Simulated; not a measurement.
Consider PbI₂ in the CdI2 type structure (space group P-3m1, No. 164; a = 4.5599 Å, c = 7.0539 Å).

Calculations: plane-wave PAW DFT at the r2SCAN+rVV10 level (unnamed code 500 eV), no spin-orbit coupling.

One change was made to it. Results:

```tsv
quantity	base	after
band gap	2.58 eV	zero
lattice parameter a	4.560 Å	3.835 Å
```

**Question.** Name the change that was made.
A. pressure 9 GPa
B. pressure 18 GPa
C. pressure 45 GPa
D. pressure 4.2 GPa
E. pressure 60 GPa

**Answer.** B, pressure 18 GPa. For comparison, the lattice parameter a in the other runs: pressure 4.2 GPa gives 4.299 Å; pressure 60 GPa gives 3.153 Å; pressure 45 GPa gives 3.288 Å; pressure 9 GPa gives 4.094 Å.

A case with no gap was solved on a k-mesh chosen for an insulator, which is coarse for it. From pressure 45 GPa on, the axis ratios lie over 15 % from the base's, so the cell there is far from its starting form. With I and Pb present, leaving out spin-orbit coupling can change the band edges. Load acts through the strain it causes; cell and atoms are relaxed under it. No phonon test of stability was made. No other phases were tried under pressure. The final runs are not spin-polarised. A zero or small gap of PbI2 under pressure 18 GPa can be the functional's error rather than a property of the material.
